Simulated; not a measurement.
Start from Ga₂O₃ (space group C2/m, No. 12).

```xyz
10
Lattice="6.1391 -1.5237 0.0000 6.1391 1.5237 0.0000 -1.3777 0.0000 5.6445" Properties=species:S:1:pos:R:3 pbc="T T T"
Ga     0.0151     0.0000     4.4889
Ga    10.8855     0.0000     1.1556
Ga     7.6552     0.0000     1.7749
Ga     3.2454     0.0000     3.8697
O      1.8781     0.0000     0.6179
O      9.0224     0.0000     5.0267
O      1.3516     0.0000     3.1766
O      9.5489     0.0000     2.4679
O      5.7404     0.0000     1.4448
O      5.1601     0.0000     4.1998
```

Cartesian axes are those of the cell as printed.

Calculations: PBEsol, PAW, 420 eV (no SOC), earlier PAW set.

Strains are applied to the cell and any free atomic positions relax.

One change was made to it. Results:

The energy goes up by 2.6 meV/atom; the band gap increases by 0.072 eV (2.22 eV → 2.30 eV).

### Question
Which change produced these results?
(A) tensor shear ε_xy = −0.87 %
(B) strain tensor (xx, yy, zz, yz, xz, xy) = (−1.95, +0.62, +0.48, +1.04, −0.22, −0.02) %
(C) uniaxial strain ε_xx = +1.29 %
(D) isotropic strain +4.69 %
(E) tensor shear ε_xy = −0.99 %

### Answer
B, strain tensor (xx, yy, zz, yz, xz, xy) = (−1.95, +0.62, +0.48, +1.04, −0.22, −0.02) %. For comparison, the band gap in the other runs: uniaxial strain ε_xx = +1.29 % gives 2.12 eV; tensor shear ε_xy = −0.87 % gives 2.22 eV; tensor shear ε_xy = −0.99 % gives 2.22 eV; isotropic strain +4.69 % gives 1.23 eV.

No phonon test of stability was made.
